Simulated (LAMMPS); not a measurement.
Amorphous carbon quenched from the melt at fixed density (216 atoms, 5e13 K/s). The model's cells end under strong tension: the pressure at 300 K runs from -10 GPa at 1.8 g/cm³ to -38 GPa at 2.6 g/cm³.

All values are model results, not measurements: classical MD, pair style meam, file SiC.meam; code LAMMPS.

```json
[
 {"density (g/cm³)": "1.8", "coordination number": "4.85 (counted to 2.18 Å)", "first peak of g(r)": "1.70 Å, height 5.3", "most common C-C-C angle": "at the 3° bin centred on 106.5°, after smoothing over three bins (mean of all 103°)", "energy above diamond": "1.167 eV/atom"},
 {"density (g/cm³)": "2", "coordination number": "4.85 (counted to 2.18 Å)", "first peak of g(r)": "1.70 Å, height 5.0", "most common C-C-C angle": "at the 3° bin centred on 106.5°, after smoothing over three bins (mean of all 103°)", "energy above diamond": "1.137 eV/atom"},
 {"density (g/cm³)": "2.2", "coordination number": "4.63 (counted to 2.18 Å)", "first peak of g(r)": "1.69 Å, height 5.0", "most common C-C-C angle": "at the 3° bin centred on 106.5°, after smoothing over three bins (mean of all 104°)", "energy above diamond": "1.068 eV/atom"},
 {"density (g/cm³)": "2.4", "coordination number": "4.75 (counted to 2.18 Å)", "first peak of g(r)": "1.69 Å, height 5.1", "most common C-C-C angle": "at the 3° bin centred on 109.5°, after smoothing over three bins (mean of all 104°)", "energy above diamond": "0.989 eV/atom"},
 {"density (g/cm³)": "2.6", "coordination number": "4.68 (counted to 2.22 Å)", "first peak of g(r)": "1.70 Å, height 5.1", "most common C-C-C angle": "at the 3° bin centred on 109.5°, after smoothing over three bins (mean of all 105°)", "energy above diamond": "0.940 eV/atom"}
]
```

Caution: the potential MEAM SiC.meam is made for SiC, not for the elements. Real amorphous carbon is mostly threefold and fourfold bonded, with shorter bonds, so the coordination near five and the long bonds here are failures of the model.

Caution: at ambient pressure real C sublimes or decomposes before or as it melts, so this liquid is the model's.
